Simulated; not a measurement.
A 113-atom cell of Ta interstitial in Ta2O5 (C2/c), charge +5, off equilibrium (a step of a relaxation). Level of theory: PBE, PAW (plane waves to 420 eV). 2×2×2 shifted k-points, no spin polarisation. The relaxation began from host sites, with small random moves. Other starts of this defect can end lower.

```
113
Lattice="12.923 0.000 0.163 0.000 9.852 0.000 -2.681 0.000 10.861" Properties=species:S:1:pos:R:3 pbc="T T T"
Ta     1.481     1.264     1.493
Ta     0.788     3.707     4.201
Ta     3.613     1.237     4.071
Ta     4.207     3.766     1.344
Ta     7.251     1.335     4.406
Ta     8.038     3.946     1.625
Ta    10.847     1.208     1.419
Ta    10.129     3.684     4.169
O     -0.333     0.541     1.389
O     -1.014     4.369     4.072
O      0.084     2.184     5.308
O      0.784     2.717     2.631
O      1.806     0.352     3.459
O      2.478     4.586     0.759
O      3.320     2.146     2.064
O      2.637     2.806     4.803
O      5.107     0.385     0.246
O      4.340     4.656     2.928
O      5.465     1.897     4.156
O      6.140     2.949     1.468
O      7.164     0.365     2.605
O      6.523     4.663     5.387
O      8.643     2.086     0.838
O      8.239     2.831     3.526
O      9.104     0.338     4.847
O      9.800     4.606     2.112
O     10.768     2.229     2.936
O     11.296     2.689     0.216
Ta     0.044     1.190     6.832
Ta    -0.524     3.670     9.582
Ta     2.168     1.270     9.224
Ta     3.008     3.742     6.726
Ta     6.096     1.210     9.579
Ta     6.547     3.710     6.975
Ta     9.467     1.186     6.837
Ta     8.822     3.738     9.516
O     -1.703     0.444     6.764
O     -2.333     4.372     9.532
O     -1.245     2.228    10.784
O     -0.563     2.680     8.030
O      0.469     0.334     8.907
O      1.139     4.573     6.154
O      1.975     2.119     7.480
O      1.300     2.768    10.208
O      3.661     0.235     5.606
O      2.994     4.687     8.306
O      4.105     1.798     9.797
O      4.779     2.994     6.875
O      5.867     0.250     8.070
O      5.272     4.676    10.822
O      7.587     2.122     6.226
O      6.894     2.804     8.906
O      7.718     0.330    10.260
O      8.420     4.580     7.583
O      9.430     2.203     8.380
O     10.155     2.689     5.703
Ta     1.437     6.155     1.515
Ta     0.816     8.626     4.222
Ta     3.631     6.169     4.082
Ta     4.239     8.561     1.349
Ta     7.195     6.169     4.360
Ta     8.039     8.383     1.687
Ta    10.886     6.174     1.359
Ta    10.195     8.667     4.152
O     -0.317     5.405     1.365
O     -0.974     9.361     4.111
O      0.124     7.147     5.364
O      0.818     7.651     2.633
O      1.826     5.267     3.450
O      2.528     9.523     0.735
O      3.343     7.032     2.090
O      2.649     7.728     4.812
O      5.024     5.152     0.175
O      4.309     9.617     2.869
O      5.439     6.858     4.184
O      6.171     8.062     1.448
O      7.182     5.278     2.682
O      6.595     9.575     5.379
O      8.932     6.997     0.773
O      8.244     7.744     3.533
O      9.087     5.255     4.850
O      9.726     9.534     2.135
O     10.771     7.166     2.916
O     11.469     7.638     0.211
Ta     0.139     6.138     6.912
Ta    -0.571     8.572     9.635
Ta     2.321     6.164     9.469
Ta     2.991     8.589     6.771
Ta     5.926     6.166     9.622
Ta     6.568     8.561     6.933
Ta     9.501     6.095     6.804
Ta     8.815     8.589     9.463
O     -1.660     5.435     6.804
O     -2.350     9.298     9.500
O     -1.225     7.112    10.788
O     -0.560     7.633     8.066
O      0.466     5.261     8.890
O      1.142     9.509     6.178
O      1.981     7.048     7.519
O      1.333     7.759    10.236
O      3.695     5.214     5.654
O      3.013     9.581     8.357
O      4.128     6.818     9.552
O      4.782     7.886     6.858
O      5.884     5.194     8.064
O      5.202     9.639    10.951
O      7.594     7.035     6.212
O      6.919     7.726     8.911
O      7.776     5.275    10.271
O      8.410     9.504     7.573
O      9.467     7.132     8.349
O     10.120     7.634     5.662
Ta     6.717     1.182     0.918
```

Task: Which atoms (counted from 1) feel the largest forces, and how much energy is released by the end of this relaxation?

Result: 
```tsv
atom	Fx	Fy	Fz	size (eV/Å)
Ta31	0.57	-0.03	0.56	0.80
Ta60	0.70	0.10	0.08	0.71
Ta64	-0.45	0.04	-0.46	0.64
```
Relaxation lowers the energy by 0.22 eV.
